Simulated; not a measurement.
Base system: HfO2 in the fluorite structure (space group Fm-3m, No. 225; a = 5.0981 Å). Axes: x, y, z lie along the cube axes.

(Cell as relaxed with PBE.)

Levels (PAW, earlier PAW set): PBE (420 eV, no SOC); r2SCAN (500 eV, scalar-relativistic without spin-orbit coupling).

Each level relaxes its own structure.

| base | PBE | r2SCAN |
|---|---|---|
| volume per atom | 11.04 Å³ | 10.79 Å³ |
| lattice parameter a | 5.098 Å | 5.059 Å |
| band gap | 3.75 eV | 4.30 eV |

Now apply this change: uniaxial strain ε_zz = −2.46 %, all other strain components held at zero; the atoms relax in the strained cell.

```csv
quantity,PBE,r2SCAN
band gap,3.58 eV,[?]
electron mass,"1.7 mₑ along z, 0.58 mₑ across (at Γ)",[?]
smallest direct gap,3.62 eV,[?]
"pressure (mean of the normal stresses, compression positive)",64.9 kbar,[?]
```

Question: Predict the r2SCAN column.

Answer: 
- band gap, r2SCAN: 4.15 eV
- electron mass, r2SCAN: 1.7 mₑ along z, 0.59 mₑ across (at Γ)
- smallest direct gap, r2SCAN: 4.16 eV
- pressure (mean of the normal stresses, compression positive), r2SCAN: 71.4 kbar

PBE's band gap lies 0.563 eV below r2SCAN's; PBE's smallest direct gap lies 0.549 eV below r2SCAN's; PBE's pressure lies 6.5 kbar below r2SCAN's. Neither level is exact; r2SCAN is the comparison here, not a measurement.

Spin-orbit coupling, missing from the scalar runs, can matter with Hf. Masses are band curvatures over ±0.01 Å⁻¹ around the edge. Stability against distortions was not tested. This is not the structure that HfO2 has at room temperature and ambient pressure.
